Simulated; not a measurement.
Cost and result by functional for the adsorption energy of OH on the 1x1 (10-10) surface of wurtzite ZnO (cut with top plane O + Zn), one in a 2x1 cell, started at the site 'over O at depth 0.9 Å', in the program (plane waves, PAW). Single points on the PBE structure, on one kind of machine; costs are rough ratios of the slab run's core time (references not counted) to the cheapest single point. r2SCAN's cost holds its higher cutoff (500 against 420 eV). Differences are taken against r2SCAN for comparison alone: no measured value is at hand, so the table doesn't rank accuracy. The points keep PBE's geometry, so the relaxation of a polaron and the settling of charge on one site are left out.

Set-up: 34 atoms, 9.4 Å thick at the start under the adsorbate (thin: gaps and levels are the slab's own); mesh 3x4x1; 0.01 eV smearing; dipole correction on; 16 atoms held, the rest relaxed; symmetry of the start imposed; spin-polarised, ending with about 0.7 μB a cell, a value that depends on the mesh; orders that need a larger cell were not tried, no spin-orbit, no U, no dispersion correction. The slab shows no gap on its mesh. At the end it is bonded to 2 Zn. In PBE it is, or lies within 0.03 eV of, the lowest of the starts that converged. These notes are the PBE run's. r2SCAN: The program's check for a lower electronic state was not made. Adsorption energies are against H2O(g) − ½ H2(g). A negative adsorption energy means that the adsorbate is more stable on the surface than in its reference.

| functional | relative cost | adsorption energy (eV) | less r2SCAN (eV) |
|---|---|---|---|
| RPBE | 1 | 1.45 | 0.10 |
| r2SCAN | 3 | 1.35 | 0.00 |
| PBE (the relaxed run's value) | – | 1.38 | 0.03 |

The values span 0.10 eV, while the single points' costs differ by a factor of roughly 3. Differences are of unrounded values.

The program is a first-principles code.
